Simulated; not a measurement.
## A 2x1 cell of the 1x1 (110) surface of zinc-blende GaP (cut with top plane Ga + P), relaxed from a rattled start

Host crystal: zinc-blende GaP, with a band gap (PBE, scalar-relativistic without spin-orbit coupling).

Level of theory: PBE (plane waves to 420 eV, PAW).

Model: 20-atom slab, 8.2 Å thick at the start (thin: gaps and levels are the slab's own), 3x4x1 mesh, Fermi-Dirac 0.01 eV, dipole correction, 8 atoms held, the rest relaxed; no symmetry held; no spin, no spin-orbit, no U. The start is the already relaxed, buckled surface with its free atoms displaced at random (no atom moves more than about 0.16 Å on the way back), so the energy released is that of this rattle, not the relaxation energy of the bulk-cut surface.

```json
{
 "energy_released_by_relaxation": "0.51 eV",
 "energy_gained_against_the_symmetric_clean_supercell": "0.000 eV",
 "cost": "very roughly 5 core-minutes"
}
```
